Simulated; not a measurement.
```
CELL_PARAMETERS angstrom
      8.53040     0.00000     0.00000
      0.00000     7.38449    -0.00035
      0.00000    -0.00033     6.95386
ATOMIC_POSITIONS crystal
  Cd 0.00000 0.33081 0.00801
  Cd 0.50000 0.34494 0.00795
  Cd 0.25742 0.82880 0.00828
  Cd 0.74258 0.82880 0.00828
  Cd 0.25102 0.16642 0.48792
  Cd 0.74898 0.16642 0.48792
  Cd 0.50000 0.66708 0.50459
  Cd 0.00000 0.66676 0.48858
  S  0.00000 0.33245 0.37670
  S  0.50000 0.33760 0.37745
  S  0.25244 0.83152 0.37793
  S  0.74756 0.83152 0.37793
  Se 0.25324 0.16580 0.87325
  Se 0.74676 0.16580 0.87325
  S  0.50000 0.66757 0.87568
  Se 0.00000 0.66772 0.87427
```

The mixing enthalpy is taken against the end members in the wurtzite type, relaxed in the same cell and mesh.

Levels used, each named beside its values: PBE (plane waves to 420 eV, PAW); HSE06 (plane waves to 420 eV, PAW). Geometries and values that name no level are of the first. Scalar-relativistic, without spin–orbit coupling; PBE gaps are too small against experiment. Its k-point mesh 3×4×4, Fermi–Dirac width 0.01 eV. HSE06 ran on meshes of its own (2×3×3); its edges and gaps are taken over the mesh and over extra points off it, mostly where PBE has its edges.

**Question.** Give the composition and order of this alloy cell, and its volume, bond lengths, mixing enthalpy and gap.

**Answer.** A 16-atom cell of Cd(S,Se) started in the wurtzite structure, site fractions S 0.625, Se 0.375, short-range order -0.07 in the first shell of the mixed sites (0 is random, a negative value favours unlike neighbours), space group Pm at the end.
The volume per atom is 27.38 Å³. The Cd–S bonds is 2.580 Å on average, from 2.554 to 2.590 (20). The Cd–Se bonds is 2.664 Å on average, from 2.651 to 2.682 (12) and the mixing enthalpy per site of the mixed sublattice comes out as 12 meV. The departure of the mean lattice parameter from Vegard's line is under 0.15 %, inside the noise of the relaxations, the PBE gap over the mesh and listed points off it is 0.79 eV and the HSE06 gap (2×3×3 mesh) is 1.75 eV. The gap bowing from this cell (PBE) is 0.5 eV.
